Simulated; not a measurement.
GaN-ML on WSe2 (WSe2 trigonal-prismatic (1H); facing N atop Se, held by symmetry; GaN-ML a predicted or substrate-bound sheet, here free; layers strained to one cell), space group P3m1.

The geometry comes from a PBE+D3(BJ) relaxation.

```yaml
crystal:
  lattice:
    - [3.28548, 0.00000, 0.00000]
    - [-1.64274, 2.84531, 0.00000]
    - [0.00000, 0.00000, 24.71000]
  atoms:
    - { symbol: Se, position: [0.66667, 0.33333, 0.35979] }
    - { symbol: W, position: [0.33333, 0.66667, 0.42796] }
    - { symbol: Se, position: [0.66667, 0.33333, 0.49614] }
    - { symbol: Ga, position: [0.33333, 0.66667, 0.64189] }
    - { symbol: N, position: [0.66667, 0.33333, 0.64241] }
```

The numbers are results of PBE+D3(BJ) with spin-orbit coupling (plane waves to 420 eV, PAW), not measurements.  Its k-point mesh 12×12×1, Fermi–Dirac width 0.01 eV. A dipole correction is on.

Question: List the levels next to the gap at Γ of this 1×1 cell's zone, from the top of the valence band (the table ends after a fixed count of bands, which can cut a degenerate set).

Answer: 
```
band  E − E_v (eV)
----  ------------
v8          -1.226
v7          -1.226
v6          -1.135
v5          -1.135
v4          -1.119
v3          -1.119
v2          -0.549
v1          -0.549
c1           1.260
c2           1.260
c3           2.577
c4           2.577
c5           2.823
c6           2.823
c7           2.876
c8           2.876
```
